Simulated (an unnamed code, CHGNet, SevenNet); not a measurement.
## How the lattice parameter c of V₂GeC (P6₃/mmc, No. 194, 8 atoms in the cell; start mp-9957) moves with the method

No measured value is used here.

| level (code) | value (Å) |
|---|---|
| CHGNet 0.3.0 | 12.313 |
| CHGNet-r²SCAN | 12.011 |
| SevenNet-0 | 12.173 |
| LDA (unnamed code) | 11.957 |
| PBE (unnamed code) | 12.221 |
| PBEsol (unnamed code) | 12.089 |
| r²SCAN (unnamed code) | 12.031 |

The crystal itself was run without spin with LDA, PBE, PBEsol, r²SCAN; a magnetic state was not tried in these runs. CHGNet 0.3.0, CHGNet-r²SCAN, SevenNet-0, LDA, PBE, PBEsol, r²SCAN: the relaxation could not lower the start's symmetry, so the cell can be a saddle point above a distorted one. LDA, PBE, PBEsol, r²SCAN: the run has no spin polarisation, so it can have missed a magnetic state. Cutoffs differ between the levels. The unnamed code's density-functional and Hartree–Fock values are scalar-relativistic unless marked +SOC, with PAW data made under PBE.

Machine-learned potentials (CHGNet 0.3.0, CHGNet-r²SCAN, SevenNet-0) are trained on DFT data: a solid inside that data is no test of them.

A start named mp-… is a Materials Project structure, which need not be a measured phase.

The unnamed code is a program for electronic structure.
